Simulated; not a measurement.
MoS₂ (P6₃/mmc, No. 194; start mp-1018809): volume per atom by level of theory

No measured value is used here. In this cell the Mo atoms of neighbouring layers lie directly above each other. It is not the stacking of natural 2H molybdenite, which has the same space group but Mo above S.

Problem. Put these levels in order of the volume per atom that they give for MoS₂ (P6₃/mmc, No. 194; start mp-1018809), smallest first: LDA, PBE, PBE-D4, PBEsol.

Solution. LDA (17.23 Å³/atom), PBE-D4 (17.59 Å³/atom), PBEsol (18.59 Å³/atom), PBE (21.96 Å³/atom)

PBEsol, LDA, PBE, PBE-D4: the relaxation could not lower the start's symmetry, so the cell can be a saddle point above a distorted one. The program's density-functional and Hartree–Fock values are scalar-relativistic unless marked +SOC, with PAW data made under PBE.

A start named mp-… is a Materials Project structure, which can be a computed phase never made.
